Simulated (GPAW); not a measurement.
```
Hf
1.0
    3.24250     0.00000     0.00000
   -1.62125     2.80809     0.00000
    0.00000     0.00000    19.56760
Hf
4
Cartesian
 -0.05537   1.87529   6.00426
  1.65306   0.92667   8.56675
 -0.01491   1.86689  10.99048
  1.65972   0.94733  13.57369
```

Method: PBE, GPAW PAW datasets PBE (gpaw-data 1.0.1) (plane waves; GPAW).

The set-up and first iterations of a GPAW log for a (001) slab of Hf (cut from a parent of space group no. 194; 4 atoms in the cell):

```
Input parameters:
  kpts: [9 9 1]
  maxiter: 100
  mode: {ecut: 600,
         name: pw}
  nbands: -12
  occupations: {name: methfessel-paxton,
                order: 0,
                width: 0.05}
  symmetry: {symmorphic: False,
             tolerance: 0.0005}
  xc: PBE

species:
  Hf:
    name: Hafnium
    Z: 72.0
    valence: 12
    core: 60
    charge: 0.0
    file: Hf.PBE.gz

    # Using partial waves for Hf as LCAO basis

Reference energy: -1639544.461101  # eV

Spin-paired calculation

Convergence criteria:
 Maximum [total energy] change in last 3 cyles: 0.0005 eV / valence electron
 Maximum integral of absolute [dens]ity change: 0.0001 electrons / valence electron
 Maximum integral of absolute [eigenst]ate change: 4e-08 eV^2 / valence electron
 Maximum number of scf [iter]ations: 100

Symmetries present (total): 1
Symmetries with fractional translations: 0
81 k-points: 9 x 9 x 1 Monkhorst-Pack grid
   [... lines left out ...]

Eigensolver

Densities:
  Coarse grid: 20*20*112 grid
  Fine grid: 40*40*224 grid
  Total Charge: 0.000000

Density mixing:
  Method: separate
  Backend: pulay
  Linear mixing parameter: 0.05
  old densities: 5
  Damping of long wavelength oscillations: 50

Hamiltonian:
  XC and Coulomb potentials evaluated on a 40*40*224 grid
  External potential:
    NoExternalPotential

XC parameters: PBE with 2 nearest neighbor stencil

Number of atoms: 4
Number of atomic orbitals: 52
Number of bands in calculation: 36
Number of valence electrons: 48
Bands to converge: occupied

Density initialized from atomic densities
  36 bands from LCAO basis set

Atomic positions and initial magnetic moments

Positions:
   0 Hf    -0.055367    1.875289    6.004259    ( 0.0000,  0.0000,  0.0000)
   1 Hf     1.653061    0.926672    8.566754    ( 0.0000,  0.0000,  0.0000)
   2 Hf    -0.014911    1.866887   10.990475    ( 0.0000,  0.0000,  0.0000)
   3 Hf     1.659721    0.947328   13.573692    ( 0.0000,  0.0000,  0.0000)

Unit cell:
           periodic     x           y           z      points  spacing
  1. axis:    yes    3.242500    0.000000    0.000000    20     0.1404
  2. axis:    yes   -1.621250    2.808088    0.000000    20     0.1404
  3. axis:    yes    0.000000    0.000000   19.567600   112     0.1747

  Lengths:   3.242500   3.242501  19.567600
  Angles:   90.000000  90.000000 119.999994

Effective grid spacing dv^(1/3) = 0.1584
     iter     time        total  log10-change:
                         energy   eigst   dens
iter:   1 --:--:--   -29.473532
iter:   2 --:--:--   -28.517980   -0.96  -1.12
iter:   3 --:--:--   -28.335969   -1.95  -1.23
iter:   4 --:--:--   -28.522664   -2.16  -1.26
iter:   5 --:--:--   -28.088089   -1.15  -1.23
iter:   6 --:--:--   -27.903925   -2.07  -1.44
iter:   7 --:--:--   -27.861894   -1.77  -1.61
iter:   8 --:--:--   -27.847442   -2.08  -1.74
iter:   9 --:--:--   -27.839276c  -2.81  -2.05
iter:  10 --:--:--   -27.837077c  -3.62  -2.26
iter:  11 --:--:--   -27.822599c  -2.83  -2.29
iter:  12 --:--:--   -27.821690c  -3.28  -2.48
iter:  13 --:--:--   -27.821686c  -4.18  -2.60
```

**Question.** Will this run converge, and how will it end?

**Answer.** The run converged in 25 iterations. Convergence of the loop says nothing yet on basis, mesh or lower states. It ends on: free energy E − TS (from the program's reference atoms) -27.8245 eV; Fermi level (on the code's own zero) 3.00 eV; pressure averaged over the cell with its vacuum -2.87 GPa; largest force (vector length) 1.354 eV/Å. The log goes on:

```
   [... 5 lines left out ...]
iter:  19 --:--:--   -27.819754c  -5.57  -3.14
iter:  20 --:--:--   -27.819744c  -6.25  -3.52
iter:  21 --:--:--   -27.819741c  -6.72  -3.95
iter:  22 --:--:--   -27.819746c  -6.84  -3.96
iter:  23 --:--:--   -27.819738c  -6.76  -4.01c
iter:  24 --:--:--   -27.819740c  -7.01  -4.27c
iter:  25 --:--:--   -27.819738c  -7.74c -4.35c
Converged after 25 iterations.

Dipole moment: (-0.002484, 0.001516, -0.000973) |e|*Ang

Energy contributions relative to reference atoms: (reference = -1639544.461101)

Kinetic:         +6.734621
Potential:       -8.671677
External:        +0.000000
XC:             -23.917027
Entropy (-ST):   -0.009449
Local:           -1.960931
SIC:             +0.000000
--------------------------
Free energy:    -27.824463
Extrapolated:   -27.819738

Showing only first 2 kpts
 Kpt  Band  Eigenvalues  Occupancy
  0    22      3.40426    0.00000
  0    23      3.63031    0.00000
  0    24      4.09596    0.00000
  0    25      4.09989    0.00000

  1    22      3.24104    0.00000
  1    23      3.40965    0.00000
  1    24      3.64921    0.00000
  1    25      3.79553    0.00000

Fermi level: 3.00334

No gap
No difference between direct/indirect transitions
Energy (eV): -27.819738

Forces in eV/Ang:
  0 Hf    0.11127   -0.01113    0.71438
  1 Hf   -0.15156    0.01416   -1.29167
  2 Hf    0.10532    0.02198    1.34989
  3 Hf   -0.06504   -0.02500   -0.76920

Stress tensor:
     0.020150    -0.001590     0.001995
    -0.001590     0.020086     0.000244
     0.001995     0.000244     0.013562
Stress (GPa, Voigt): [ 3.2284  3.2182  2.1728  0.039   0.3197 -0.2547]
```

For comparison: a first run was changed to give this one (atoms moved at random), and from it to this one the free energy rises by 29.9 meV/atom and the largest force goes from 0.905 to 1.354 eV/Å.

The starting cell comes from a database of computed structures (which also holds hypothetical and non-ambient phases and stackings), without a prior relaxation at this level. The slab is cut from that crystal, and its faces are unrelaxed. Its lattice was rescaled in the plane by a random factor within 2.5 % of one. For this run, on top of that: atoms moved at random. Spin-orbit coupling is off. Forces in this geometry exceed 1 eV/Å.

The run was DFT PBE, plane waves, GPAW PAW datasets PBE (gpaw-data 1.0.1). Main settings of its input:

| key | value |
|---|---|
| mode | pw |
| ecut | 600 eV |
| xc | PBE |
| kpts | 9 9 1 |
| mesh shift (steps) | 0 0 0 |
| occupations.name | methfessel-paxton |
| occupations.width | 0.05 eV |
| occupations.order | 0 |
| nbands | -12 |
| symmetry.symmorphic | false |
| symmetry.tolerance | 0.0005 |
| maxiter | 100 |
